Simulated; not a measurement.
CsPbCl3 under load (five-atom cubic perovskite cell without octahedral tilts, strained to space group Cmmm), PBEsol with spin-orbit coupling, rigid bands. Condition of this run: uniaxial stress along [110] of -1 GPa (compression positive) (the target of the relaxation). Band gap 0.67 eV, N_c = 1.69e18 cm⁻³ and N_v = 1.43e18 cm⁻³ at 300 K, conductivity masses along y (a = (5.66, 0.27, 0.00) Å; b = (0.27, 5.66, 0.00) Å; c = (0.00, 0.00, 5.61) Å) of 0.175 mₑ (electrons) and 0.162 mₑ (holes). Take k_BT = 0.02585 eV.

Problem. A film of it is 8 nm thick, with its normal along the direction named. Estimate the confinement energies in an infinite well.

Solution. ħ²π²/(2m t²) = 0.376 eV·nm²/(m/mₑ × t²) gives 33.6 meV for electrons and 36.3 meV for holes, so the gap would widen to about 0.74 eV. Finite barriers and nonparabolic bands lower this, and with several valleys or bands the heaviest mass along the normal sets the lowest level, not this average.

Problem. Find the intrinsic carrier density and the intrinsic Fermi level.

Solution. n_i = √(N_c N_v) exp(−E_g/2k_BT) = 1.55e18 × exp(−12.96) = 3.7e12 cm⁻³. The level lies (k_BT/2) ln(N_v/N_c) = -2 meV from mid-gap (positive towards the conduction band). Each 0.1 eV added to the gap lowers n_i by a factor of 6.9.

Problem. What thermal injection velocity √(2k_BT/πm) limits a ballistic channel along the direction named?

Solution. 1.29e7 cm/s for electrons and 1.34e7 cm/s for holes, a ratio of √(m_h/m_e) = 0.962, for dilute carriers.

Rigid bands with the computed gap, which PBEsol with spin-orbit coupling puts far too low in lead halide perovskites, so the real intrinsic density is lower by many orders of magnitude; masses take one relaxation time for all states.
